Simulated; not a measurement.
Start from V in the bcc (W type) structure (space group Im-3m, No. 229; a = 2.9590 Å).

The other end (x = 1) is Sc in the bcc (W type) structure (space group Im-3m, No. 229; the high-temperature phase of Sc): 23.87 Å³/atom, gap zero; at ambient conditions Sc is hcp.

All numbers come from DFT with PBEsol, PAW potentials and a 420 eV plane-wave cutoff, scalar-relativistic without spin-orbit coupling, earlier PAW set.

Modification: a fraction x = 0.5 of the V sites is given to Sc, ordered in a cell of 4 atoms (starting symmetry Fd-3m) and fully relaxed.

Starting cell:

```xyz
4
Lattice="-3.3268 -3.3268 0.0000 -3.3268 0.0000 -3.3268 0.0000 -3.3268 -3.3268" Properties=species:S:1:pos:R:3 pbc="T T T"
Sc     0.0000     0.0000     0.0000
V     -1.6634    -1.6634    -1.6634
V     -3.3268    -3.3268    -3.3268
Sc    -4.9903    -4.9903    -4.9903
```

Problem. What happens to the mixing energy?

Solution. The mixing energy comes out as +0.31 eV/atom (to 0.01 eV only: unlike meshes or grids) (against bcc V and bcc Sc, not the ambient hcp Sc).

Problem. How does this affect the deviation of the volume from the linear?

Solution. The deviation of the volume from the linear (Vegard-type) interpolation is -7.5 %.

Each cell is one ordered arrangement of few atoms, which overstates ordering effects compared with a random alloy. Whether these cells are dynamically stable was not tested. Starting moments died away, wholly or in part, for x(Sc) = 0.5, 4 atoms, Fd-3m and the base; another magnetic solution may exist. All final runs are without spin polarisation. Sc has a high density of states at the Fermi level and may be magnetic at this level.
